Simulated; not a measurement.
We look at the formation energy of the neutral Fe_i in Si (diamond, Fd-3m). Reaction: 64 Si (diamond) + Fe (bcc) → cell A.

Cell A: a supercell of 64 sites of Si (diamond, Fd-3m) with Fe off the lattice sites (10 Si at 2.41–2.73 Å); spin state with PBE: net moment 2.0 μB a cell, k-point mesh 2×2×2.
```
FeSi64
1.0
   10.93998     0.00000     0.00000
    0.00000    10.93998     0.00000
    0.00000     0.00000    10.93998
Si Fe
64 1
Direct
  0.12575   0.37511   0.12489
  0.00000   0.00052   0.25000
  0.12575   0.12489   0.37511
  0.00000   0.25000   0.00052
  0.37304   0.37696   0.37696
  0.24869   0.99869   0.99869
  0.37304   0.12304   0.12304
  0.25019   0.25000   0.25000
  0.12475   0.37446   0.62525
  0.00000   0.99998   0.75000
  0.12475   0.12554   0.87475
  0.00000   0.25000   0.49948
  0.37489   0.37511   0.87575
  0.24976   0.99976   0.50024
  0.37489   0.12489   0.62425
  0.25052   0.25000   0.75000
  0.12475   0.87475   0.12554
  0.00000   0.49948   0.25000
  0.12475   0.62525   0.37446
  0.00000   0.75000   0.99998
  0.37489   0.87575   0.37511
  0.24976   0.50024   0.99976
  0.37489   0.62425   0.12489
  0.25052   0.75000   0.25000
  0.12495   0.87495   0.62505
  0.00000   0.50002   0.75000
  0.12495   0.62505   0.87495
  0.00000   0.75000   0.50002
  0.37554   0.87475   0.87475
  0.24869   0.50131   0.50131
  0.37554   0.62525   0.62525
  0.24998   0.75000   0.75000
  0.62696   0.37696   0.12304
  0.50000   0.00019   0.25000
  0.62696   0.12304   0.37696
  0.50000   0.25000   0.00019
  0.87425   0.37511   0.37511
  0.75024   0.99976   0.99976
  0.87425   0.12489   0.12489
  0.74981   0.25000   0.25000
  0.62511   0.37511   0.62425
  0.50000   0.00052   0.75000
  0.62511   0.12489   0.87575
  0.50000   0.25000   0.49981
  0.87525   0.37446   0.87475
  0.75131   0.99869   0.50131
  0.87525   0.12554   0.62525
  0.74948   0.25000   0.75000
  0.62511   0.87575   0.12489
  0.50000   0.49981   0.25000
  0.62511   0.62425   0.37511
  0.50000   0.75000   0.00052
  0.87525   0.87475   0.37446
  0.75131   0.50131   0.99869
  0.87525   0.62525   0.12554
  0.74948   0.75000   0.25000
  0.62446   0.87475   0.62525
  0.50000   0.49948   0.75000
  0.62446   0.62525   0.87475
  0.50000   0.75000   0.49948
  0.87505   0.87495   0.87495
  0.75024   0.50024   0.50024
  0.87505   0.62505   0.62505
  0.75002   0.75000   0.75000
  0.50000   0.25000   0.25000
```

Reference: Si (diamond, Fd-3m), 64 atoms in the cell, the relaxed perfect crystal repeated, atoms not moved again, k-point mesh 2×2×2 on the run's own vectors.

Reference: Fe (bcc, Im-3m), 1 atom in the cell; spin state with PBE: net moment 2.2 μB a cell, k-point mesh 30×30×30 on the run's own vectors. Conventional cell: a = b = c = 2.832 Å, α = β = γ = 90.00°.

Computed with an electronic-structure code (plane waves, PAW), the program's default PAW set, cutoff 420 eV. The structures are at rest with PBE, within the held lattices. Neutral cells; Fermi-Dirac smearing of at most 0.10 eV in the solids, energies taken to zero width. Larger cells are relaxed from a start prepared with the learned potential CHGNet till forces fall under 0.03 eV/Å, which some starts already meet. A dispersion term (D3(BJ), or D4 for r2SCAN) was computed beside these levels and is taken off wherever the name lacks it. Nuclei at rest; no vibrational terms. The structures are the rest points that the relaxations reached, not proven lowest. Spin states are those reached from the starting moments, not proven ground states. No correction for cell size. Mesh and cell size may move defect energies by 0.1 eV or more. Cell A has symmetry P-43m within 0.02 Å and got no random move, so less symmetric positions, which may lie lower, weren't tried.

**Question.** Give the value at the level PBE.

**Answer.** 1.35 eV, for 64 Si (diamond) + Fe (bcc) → cell A.

The program is a first-principles code.
